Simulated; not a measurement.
```
CELL_PARAMETERS angstrom
      3.88801     0.00000     0.00000
      0.00000     6.38198     0.00000
      0.00000     0.00000    26.91464
ATOMIC_POSITIONS crystal
  Al 0.00000 0.00074 0.00023
  P  0.00000 0.37519 0.00027
  Al 0.50000 0.50033 0.04176
  P  0.50000 0.87496 0.04174
  Al 0.50000 0.99986 0.12514
  P  0.50000 0.37473 0.12514
  Al 0.00000 0.49985 0.16683
  P  0.00000 0.87473 0.16681
  Al 0.00000 0.99987 0.25020
  P  0.00000 0.37475 0.25022
  Al 0.50000 0.49988 0.29189
  P  0.50000 0.87476 0.29187
  Al 0.50000 0.99988 0.37526
  P  0.50000 0.37476 0.37528
  Al 0.00000 0.49987 0.41695
  P  0.00000 0.87475 0.41694
  Al 0.00000 0.99985 0.50032
  P  0.00000 0.37473 0.50034
  Al 0.50000 0.49986 0.54201
  P  0.50000 0.87473 0.54201
  Al 0.50000 0.00033 0.62539
  P  0.50000 0.37496 0.62542
  Al 0.00000 0.50074 0.66693
  P  0.00000 0.87519 0.66689
  Ga 0.00000 0.00234 0.75034
  P  0.00000 0.37693 0.75025
  Ga 0.50000 0.50222 0.79201
  P  0.50000 0.87686 0.79191
  Ga 0.50000 0.00222 0.87514
  P  0.50000 0.37686 0.87524
  Ga 0.00000 0.50234 0.91682
  P  0.00000 0.87693 0.91690
```

These are PBE (plane waves to 420 eV, PAW) values and carry that method's errors. No spin–orbit coupling; PBE gaps are too small against experiment. Its k-point mesh 6×4×1, Fermi–Dirac width 0.01 eV.

This cell holds two materials in layers. Name them, and give its gap.

A (10-10) superlattice of 6 layers of AlP and 2 of GaP (both in the wurtzite type), in-plane lattice that of AlP; the cell holds Al12P16Ga4 (AlP and GaP held in this type, which need not be the stable form).
The PBE gap of the superlattice over the mesh and listed points off it comes out as 1.73 eV.
